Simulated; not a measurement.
# TMG on beta-cristobalite SiO2(111) with single silanols

Surface: beta-cristobalite SiO2(111) with single silanols, 2x2 cell, lowest Si atoms H-capped and held; cell 10.3 x 10.3 Å at 60°; in-plane lattice constant set by hand; about 7 Å thick over the host's atoms, 24 atoms held. Level of theory: PBE-D3(BJ) (plane waves to 420 eV, PAW). k mesh 1 x 1 x 1. The slab states were run without spin polarisation. A thicker slab, a larger cell or a denser mesh can move such energies by a tenth of an eV or more. Barriers come from a climbing-image nudged elastic band between relaxed ends, or a saddle search from its top (force threshold 0.05 eV/Å), without zero-point or thermal terms. A partial Hessian shows a single imaginary mode at each top, within the atoms moved. The ends were relaxed from one prepared geometry each.

| step | adsorption (eV) | barrier (eV) | reaction energy (eV) | product desorption (eV) | outcome |
|---|---|---|---|---|---|
| TMG exchanges a ligand with a surface O-H group and alkane forms | -0.76 | 0.68 | -0.77 | 0.13 | single barrier |
| H2O attacks the fragment of TMG (once exchanged) and alkane forms, starting from the surface left by an earlier step (TMG exchanges a ligand with a surface O-H group and alkane forms), after CH4 has left | - | 1.14 | -0.15 | 0.20 | single barrier |
| H2O attacks the fragment of TMG (twice exchanged) and alkane forms, starting from the surface left by an earlier step (the surface fragment of TMG exchanges a second ligand with a neighbouring O-H group), after CH4 has left | - | - | 0.59 | - | the path may be more than a single step: the unfinished band dips on the way, to +0.12 eV against the start (images of the band, not relaxed states, so the dip and the lesser top before it are rough), and its highest point lies 1.67 eV over the start, 1.67 eV over the lowest state before it and 1.10 eV over the lowest state after it; reaction energy between the relaxed ends +0.59 eV (the top comes from a saddle search, the energies along the path from an unfinished band) |

A negative sign marks an exothermic change. Adsorption energies are against the free molecule and the surface state that the step starts from.

Here TMG is trimethylgallium. The cristobalite slab is an idealised model of a hydroxylated silica surface, not a relaxed bulk phase.
